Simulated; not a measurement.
A run: ZnS with a change (uniaxial strain ε_xx = −1.20 %); PBE (PAW; 420 eV plane waves; spin-orbit coupling left out).

Input:

Input:
```yaml
crystal:
  lattice:
    - [3.7991384561, 0, 0]
    - [-1.8995692281, 3.3301117566, 0]
    - [0, 0, 6.3052063705]
  atoms:
    - { symbol: Zn, position: [0.3333333333, 0.6666666667, 0.0002267873] }
    - { symbol: Zn, position: [0.6666666667, 0.3333333333, 0.5002267873] }
    - { symbol: S, position: [0.3333333333, 0.6666666667, 0.3747732127] }
    - { symbol: S, position: [0.6666666667, 0.3333333333, 0.8747732127] }
basis: { ecutwfc: 420, ecutrho_ratio: 4, xc_grid: 2, fft_grid_basis: typed }
kpoints: { mp_grid: { grid: [10, 10, 5] } }
hamiltonian:
  xc: pbe
  dispersion: none
  pseudopotentials: { kind: paw }
scf: { occupations: { method: fermi_dirac, width: 0.05 }, convergence: { dr2_threshold: 0.0000000004 } }
relax: { f_tol: 0.005, max_steps: 50 }
output: { forces: true, stress: true }
checkpoint: { write: state.ck, write_every: 1000 }
```

Output (explanatory and most iteration lines left out):

```
Relaxation: its limit of steps is 50 (relax.max_steps)
Pseudopotential: Zn, paw, valence charge 12
Pseudopotential: S, paw, valence charge 6
Crystal: 4 atoms, lattice volume = 79.771 Å³
Basis set: ecut = 420 eV, 1553 PW (Γ), exchange–correlation on 54×54×90 points (8 copies of the dense FFT grid, shifted against one another)
Bands: 22, of which v1, the nominal top of the filled ones, is band 18 counted from 1 (17 counted from 0)
Symmetry: 4 space group operations
Space group: Cmc21 (ITA 36), of the structure as read, at distance tolerance 4.3e-5 Å
k-points: 93 of 500 (time reversal used)
Functional: x = pbe(κ = 0.804, μ = 0.2195149727645171), c = pbe(β = 0.06672455060314922)
SCF iter   1: F=—  HF=-8445.451752 eV  |F-HF|=—  |Δ(HF+E_count)|=         —  Δρ=5.14e-4  dr2=2.34e-4  ethr=1.77e-3  ⟨swp⟩=5.6  Hψ=9562  notcnv=0
SCF iter   2: F=—  HF=-8445.452180 eV  |F-HF|=—  |Δ(HF+E_count)|=   4.28e-4  Δρ=4.25e-4  dr2=1.23e-4  ethr=6.50e-7  ⟨swp⟩=2.8  Hψ=4870  notcnv=0
SCF 1 converged in 8 iterations: F = -8445.452199 eV  dr2 = 3.33e-10
relax step   1: F+E_penalty+E_count = -8445.45219866 eV  Δ(F+E_penalty+E_count) = +0.000e0 eV  max|allowed force component| = 7.110e-2 eV/Å  Δτ_max = 0.0000 Å  (8 SCF iters, accepted)
Crystal: 4 atoms, lattice volume = 79.771 Å³
SCF iter   1: F=—  HF=-8445.452895 eV  |F-HF|=—  |Δ(HF+E_count)|=         —  Δρ=4.09e-4  dr2=6.46e-5  ethr=1.69e-7  ⟨swp⟩=2.7  Hψ=8059  notcnv=0
SCF iter   2: F=—  HF=-8445.452830 eV  |F-HF|=—  |Δ(HF+E_count)|=   6.52e-5  Δρ=2.30e-4  dr2=2.23e-5  ethr=1.69e-7  ⟨swp⟩=1.0  Hψ=2046  notcnv=0
SCF 2 converged in 7 iterations: F = -8445.452829 eV  dr2 = 8.88e-11
relax step   2: F+E_penalty+E_count = -8445.45282942 eV  Δ(F+E_penalty+E_count) = -6.308e-4 eV  max|allowed force component| = 4.145e-2 eV/Å  Δτ_max = 0.0064 Å  (7 SCF iters, accepted)
Crystal: 4 atoms, lattice volume = 79.771 Å³
SCF iter   1: F=—  HF=-8445.453292 eV  |F-HF|=—  |Δ(HF+E_count)|=         —  Δρ=3.98e-4  dr2=8.31e-5  ethr=1.61e-6  ⟨swp⟩=2.2  Hψ=5604  notcnv=0
SCF iter   2: F=—  HF=-8445.453223 eV  |F-HF|=—  |Δ(HF+E_count)|=   6.97e-5  Δρ=2.21e-4  dr2=2.66e-5  ethr=2.31e-7  ⟨swp⟩=1.0  Hψ=2790  notcnv=0
SCF 3 converged in 7 iterations: F = -8445.453219 eV  dr2 = 1.21e-10
relax step   3: F+E_penalty+E_count = -8445.45321916 eV  Δ(F+E_penalty+E_count) = -3.897e-4 eV  max|allowed force component| = 3.802e-3 eV/Å  Δτ_max = 0.0062 Å  (7 SCF iters, accepted)
SCF converged after 7 iterations
Free energy (F): -8445.453219 eV
Internal energy: -8445.453219 eV  (E = F + TS)
E sigma→0 (E₀):  -8445.453219 eV
Fermi energy:    6.770551 eV
--- Forces (eV/Å), atoms counted from 1 ---
  atom   1  Zn    -0.00000000     0.00380180     0.00162289
  atom   2  Zn     0.00000000    -0.00380180     0.00162289
  atom   3  S     -0.00000000     0.00091368    -0.00162451
  atom   4  S      0.00000000    -0.00091368    -0.00162451
--- Stress (GPa, compression-positive) ---
        1.420228       0.000000      -0.000000
        0.000000       0.630408       0.000000
        0.000000       0.000000       0.475729
  P = ⅓ Tr σ = 0.8421 GPa (8.421 kbar)
--- Relaxed structure (3 steps of the walk, 3 accepted, 0 SCFs on fresh bases) ---
  atoms:
    - { symbol: Zn, position: [0.3329784883653219, 0.6659569767306439, 0.000777206044528988] }
    - { symbol: Zn, position: [0.6670215116346782, 0.3340430232693563, 0.500777206044529] }
    - { symbol: S, position: [0.3351428623731004, 0.6702857247462011, 0.374222793955471] }
    - { symbol: S, position: [0.6648571376268996, 0.3297142752537992, 0.874222793955471] }
```

No phonon test of stability was made. The cell was made from ZnS in the wurtzite structure (space group P6_3mc, No. 186) by this change: uniaxial strain ε_xx = −1.20 %.
